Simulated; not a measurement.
Start of a relaxation of SrHfO3/LaScO3 cubic perovskite (001) superlattice Hf4La3Sc4Sr5O24 on SrHfO3, with like interfaces (SrHfO3 and LaScO3 held in this type, which need not be the stable form; untilted and non-polar, as the cell's symmetry holds it, where a distortion can lie lower; with SrO next to ScO2 at both interfaces, the cell is one electron short of filled oxygen shells, so it is metallic, with holes):

```yaml
crystal:
  lattice:
    - [4.15038, 0.00000, 0.00000]
    - [0.00000, 4.15038, 0.00000]
    - [0.00000, 0.00000, 32.84512]
  atoms:
    - { symbol: Sr, position: [0.00000, 0.00000, 0.00000] }
    - { symbol: O, position: [0.50000, 0.50000, 0.00000] }
    - { symbol: Hf, position: [0.50000, 0.50000, 0.06318] }
    - { symbol: O, position: [0.50000, 0.00000, 0.06318] }
    - { symbol: O, position: [0.00000, 0.50000, 0.06318] }
    - { symbol: Sr, position: [0.00000, 0.00000, 0.12636] }
    - { symbol: O, position: [0.50000, 0.50000, 0.12636] }
    - { symbol: Hf, position: [0.50000, 0.50000, 0.18954] }
    - { symbol: O, position: [0.50000, 0.00000, 0.18954] }
    - { symbol: O, position: [0.00000, 0.50000, 0.18954] }
    - { symbol: Sr, position: [0.00000, 0.00000, 0.25272] }
    - { symbol: O, position: [0.50000, 0.50000, 0.25272] }
    - { symbol: Hf, position: [0.50000, 0.50000, 0.31591] }
    - { symbol: O, position: [0.50000, 0.00000, 0.31591] }
    - { symbol: O, position: [0.00000, 0.50000, 0.31591] }
    - { symbol: Sr, position: [0.00000, 0.00000, 0.37909] }
    - { symbol: O, position: [0.50000, 0.50000, 0.37909] }
    - { symbol: Hf, position: [0.50000, 0.50000, 0.44227] }
    - { symbol: O, position: [0.50000, 0.00000, 0.44227] }
    - { symbol: O, position: [0.00000, 0.50000, 0.44227] }
    - { symbol: Sr, position: [0.00000, 0.00000, 0.50545] }
    - { symbol: O, position: [0.50000, 0.50000, 0.50545] }
    - { symbol: Sc, position: [0.50000, 0.50000, 0.56785] }
    - { symbol: O, position: [0.50000, 0.00000, 0.56785] }
    - { symbol: O, position: [0.00000, 0.50000, 0.56785] }
    - { symbol: La, position: [0.00000, 0.00000, 0.62948] }
    - { symbol: O, position: [0.50000, 0.50000, 0.62948] }
    - { symbol: Sc, position: [0.50000, 0.50000, 0.69110] }
    - { symbol: O, position: [0.50000, 0.00000, 0.69110] }
    - { symbol: O, position: [0.00000, 0.50000, 0.69110] }
    - { symbol: La, position: [0.00000, 0.00000, 0.75272] }
    - { symbol: O, position: [0.50000, 0.50000, 0.75272] }
    - { symbol: Sc, position: [0.50000, 0.50000, 0.81435] }
    - { symbol: O, position: [0.50000, 0.00000, 0.81435] }
    - { symbol: O, position: [0.00000, 0.50000, 0.81435] }
    - { symbol: La, position: [0.00000, 0.00000, 0.87597] }
    - { symbol: O, position: [0.50000, 0.50000, 0.87597] }
    - { symbol: Sc, position: [0.50000, 0.50000, 0.93760] }
    - { symbol: O, position: [0.50000, 0.00000, 0.93760] }
    - { symbol: O, position: [0.00000, 0.50000, 0.93760] }
```

These are PBE (plane waves to 420 eV, PAW) values and carry that method's errors. Scalar-relativistic, without spin–orbit coupling. Its k-point mesh 9×9×1, Fermi–Dirac width 0.05 eV.

Held fixed: cell quantities a, b, angles; free forces relaxed under 0.02 eV/Å.

Q: What does it relax into, and how much energy is released?

A: The energy falls by 0.660 eV, and the end has space group P4/mmm, which the start had and the run cannot lower.

```yaml
crystal:
  lattice:
    - [4.15038, 0.00000, 0.00000]
    - [0.00000, 4.15038, 0.00000]
    - [0.00000, 0.00000, 32.97675]
  atoms:
    - { symbol: Sr, position: [0.00000, 0.00000, 0.00303] }
    - { symbol: O, position: [0.50000, 0.50000, 0.00103] }
    - { symbol: Hf, position: [0.50000, 0.50000, 0.06355] }
    - { symbol: O, position: [0.50000, 0.00000, 0.06382] }
    - { symbol: O, position: [0.00000, 0.50000, 0.06382] }
    - { symbol: Sr, position: [0.00000, 0.00000, 0.12731] }
    - { symbol: O, position: [0.50000, 0.50000, 0.12688] }
    - { symbol: Hf, position: [0.50000, 0.50000, 0.18975] }
    - { symbol: O, position: [0.50000, 0.00000, 0.18980] }
    - { symbol: O, position: [0.00000, 0.50000, 0.18980] }
    - { symbol: Sr, position: [0.00000, 0.00000, 0.25272] }
    - { symbol: O, position: [0.50000, 0.50000, 0.25272] }
    - { symbol: Hf, position: [0.50000, 0.50000, 0.31570] }
    - { symbol: O, position: [0.50000, 0.00000, 0.31565] }
    - { symbol: O, position: [0.00000, 0.50000, 0.31565] }
    - { symbol: Sr, position: [0.00000, 0.00000, 0.37814] }
    - { symbol: O, position: [0.50000, 0.50000, 0.37857] }
    - { symbol: Hf, position: [0.50000, 0.50000, 0.44190] }
    - { symbol: O, position: [0.50000, 0.00000, 0.44163] }
    - { symbol: O, position: [0.00000, 0.50000, 0.44163] }
    - { symbol: Sr, position: [0.00000, 0.00000, 0.50242] }
    - { symbol: O, position: [0.50000, 0.50000, 0.50442] }
    - { symbol: Sc, position: [0.50000, 0.50000, 0.56718] }
    - { symbol: O, position: [0.50000, 0.00000, 0.57366] }
    - { symbol: O, position: [0.00000, 0.50000, 0.57366] }
    - { symbol: La, position: [0.00000, 0.00000, 0.62179] }
    - { symbol: O, position: [0.50000, 0.50000, 0.63008] }
    - { symbol: Sc, position: [0.50000, 0.50000, 0.69123] }
    - { symbol: O, position: [0.50000, 0.00000, 0.69630] }
    - { symbol: O, position: [0.00000, 0.50000, 0.69630] }
    - { symbol: La, position: [0.00000, 0.00000, 0.75272] }
    - { symbol: O, position: [0.50000, 0.50000, 0.75272] }
    - { symbol: Sc, position: [0.50000, 0.50000, 0.81422] }
    - { symbol: O, position: [0.50000, 0.00000, 0.80914] }
    - { symbol: O, position: [0.00000, 0.50000, 0.80914] }
    - { symbol: La, position: [0.00000, 0.00000, 0.88365] }
    - { symbol: O, position: [0.50000, 0.50000, 0.87537] }
    - { symbol: Sc, position: [0.50000, 0.50000, 0.93827] }
    - { symbol: O, position: [0.50000, 0.00000, 0.93178] }
    - { symbol: O, position: [0.00000, 0.50000, 0.93178] }
```
